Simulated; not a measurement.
We look at the strain energy of BeO, cell A over cell B. The value is E(A) − E(B), in meV per atom.

A: BeO (wurtzite, P6₃mc), 4 atoms in the cell, strained: lattice held at the given values, k-point mesh 12×12×7 on the run's own vectors.
```
BeO
1.0
    2.80205     0.00000     0.00000
   -1.40103     2.42665     0.00000
    0.00000     0.00000     4.28850
Be O
2 2
Direct
  0.33333   0.66667   0.99706
  0.66667   0.33333   0.49706
  0.33333   0.66667   0.38044
  0.66667   0.33333   0.88044
```

B: BeO (wurtzite, P6₃mc), 4 atoms in the cell, strained: lattice held at the given values, k-point mesh 13×13×7 on the run's own vectors.
```
BeO
1.0
    2.69428     0.00000     0.00000
   -1.34714     2.33331     0.00000
    0.00000     0.00000     4.37602
Be O
2 2
Direct
  0.33333   0.66667   0.99989
  0.66667   0.33333   0.49989
  0.33333   0.66667   0.37761
  0.66667   0.33333   0.87761
```

Plane-wave PAW calculations with the program, its default PAW set, cutoff 420 eV, 500 eV for r2SCAN. The structures are at rest with PBE, within the held lattices; other levels are single points on them. HSE06 runs on coarser k-point meshes, mended by the PBE difference between the two meshes. Neutral cells; Fermi-Dirac smearing of at most 0.05 eV in the solids, energies taken to zero width. The lattices are those relaxed with PBE or held as stated, so at other levels the solids can be strained, which adds to the spread. A dispersion term (D3(BJ), or D4 for r2SCAN) was computed beside these levels and is taken off wherever the name lacks it. Nuclei at rest; no vibrational terms.

Problem. What value does PBE give?

Solution. 23 meV/atom for A less B, so BeO (wurtzite, P6₃mc) (B) lies lower.

Problem. List the value at the remaining levels and say how far they part.

Solution. 
```csv
Level,value (meV/atom),less PBE
r2SCAN,37,14
HSE06,39,16
```

The levels span 16 meV/atom, from PBE (23) to HSE06 (39).
